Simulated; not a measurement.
Consider a 16-atom cell of (Al,Ge)(As,Ge) started in the zinc blende structure, site fractions Al 0.500, Ge 0.500, As 0.500, Ge 0.500, short-range order -0.17 among the nearest mixed sites of the first mixed sublattice (0 is random, a negative value favours unlike neighbours), space group P1 at the end. Its start:

```
CELL_PARAMETERS angstrom
     -0.00190     5.77512     5.77312
      5.77216     0.00020     5.77102
      5.77462     5.77549    -0.00227
ATOMIC_POSITIONS crystal
  Ge 0.99240 0.00161 0.00376
  Ge 0.00058 0.99377 0.50212
  Al 0.99592 0.50231 0.99855
  Ge 0.99409 0.50578 0.50391
  Al 0.50327 0.99745 0.00307
  Al 0.50285 0.99761 0.49878
  Al 0.50200 0.49984 0.99763
  Ge 0.50075 0.50599 0.49538
  As 0.12800 0.12690 0.12176
  As 0.12538 0.12377 0.62625
  As 0.12658 0.62233 0.12345
  Ge 0.12920 0.62285 0.62069
  Ge 0.62605 0.12635 0.12512
  As 0.61982 0.12588 0.62838
  Ge 0.62269 0.62313 0.12775
  Ge 0.62532 0.62196 0.62242
```

The mixing enthalpy is taken against the end members in the zinc blende type, relaxed in the same cell and mesh.

Methods: PBE (plane waves to 420 eV, PAW); PBE with spin-orbit coupling (plane waves to 420 eV, PAW). Geometries and values that name no level are of the first. Values not marked SOC have no spin–orbit coupling; PBE gaps are too small against experiment. Its k-point mesh 4×4×4, Fermi–Dirac width 0.01 eV.

```
end member  weight  volume per atom (Å³)  PBE gap (eV)
----------  ------  --------------------  ------------
AlAs         0.500                 23.52          1.51
Ge           0.500                 23.89          0.00
```

Q: Predict the alloy's volume, bond lengths, mixing enthalpy and gap.

A: 
- volume per atom: 24.27 Å³
- As–Ge bonds (within 1.22 times the sum of covalent radii): 2.561 Å on average, from 2.543 to 2.598 (9)
- Al–Ge bonds (within 1.22 times the sum of covalent radii): 2.462 Å on average, from 2.426 to 2.518 (9)
- Ge–Ge bonds (within 1.22 times the sum of covalent radii): 2.494 Å on average, from 2.446 to 2.546 (7)
- Al–As bonds (within 1.22 times the sum of covalent radii): 2.524 Å on average, from 2.504 to 2.557 (7)
- mixing enthalpy per site of the first mixed sublattice: 366 meV
- departure of the mean lattice parameter from Vegard's line: +0.8 %
- PBE gap over the mesh and listed points off it: closed or nearly so
- PBE+SOC gap over the mesh and listed points off it: closed or nearly so
